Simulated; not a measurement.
Take Ga (space group Cmce, No. 64; a = 4.575 Å, b = 7.740 Å, c = 4.588 Å) as the base.

(Cell as relaxed with PBE.)

Levels (PAW): PBE (420 eV, no SOC); PBEsol (420 eV, scalar-relativistic without spin-orbit coupling).

Each level relaxes its own structure.

```json
[
 {"base": "volume per atom", "PBE": "20.30 Å³", "PBEsol": "19.07 Å³"},
 {"base": "band gap", "PBE": "zero", "PBEsol": "zero"}
]
```

One thing is altered: full substitution Ga → Be, then cell and atoms are relaxed.

| quantity | PBE | PBEsol |
|---|---|---|
| shortest interatomic distance | 2.140 Å | 2.136 Å |
| space group | Fmmm (No. 69) | Fmmm (No. 69) |
| band gap | zero | zero |

PBE's shortest interatomic distance lies 0.004 Å above PBEsol's (0.2 %); the two agree on the space group and band gap. Neither level is exact; PBEsol is the comparison here, not a measurement.

No phonon test of stability was made. As relaxed here, Be is a hypothetical phase, not in the database extracts checked.
